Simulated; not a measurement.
Consider the following.

```yaml
crystal:
  lattice:
    - [6.00278, 0.00000, 0.00000]
    - [0.00000, 6.00278, 0.00000]
    - [0.00000, 0.00000, 6.11083]
  atoms:
    - { symbol: Cs, position: [0.00000, 0.00000, 0.00000] }
    - { symbol: Pb, position: [0.50000, 0.50000, 0.50000] }
    - { symbol: Br, position: [0.50000, 0.00000, 0.50000] }
    - { symbol: Br, position: [0.00000, 0.50000, 0.50000] }
    - { symbol: Br, position: [0.50000, 0.50000, 0.00000] }
```

No spin polarisation.

Calculations: PBE (PAW, no spin-orbit coupling). Γ-centred 6×6×6 mesh, Fermi–Dirac width 0.05 eV.

Problem. Estimate the gap character.

Solution. Direct at A.

Problem. What band gap does the calculation give?

Solution. 1.77 eV.

With Pb present, leaving out spin-orbit coupling can change the band edges. The cells carry an imposed strain or load. No phonon test of stability was made. The cell was made from CsPbBr₃ in the cubic perovskite structure (space group Pm-3m, No. 221) by this change: uniaxial strain ε_zz = +1.80 %. Many cubic perovskites are stable only at high temperature; tilts and polar distortions were not tested. This is not the structure that CsPbBr3 has at room temperature and ambient pressure.
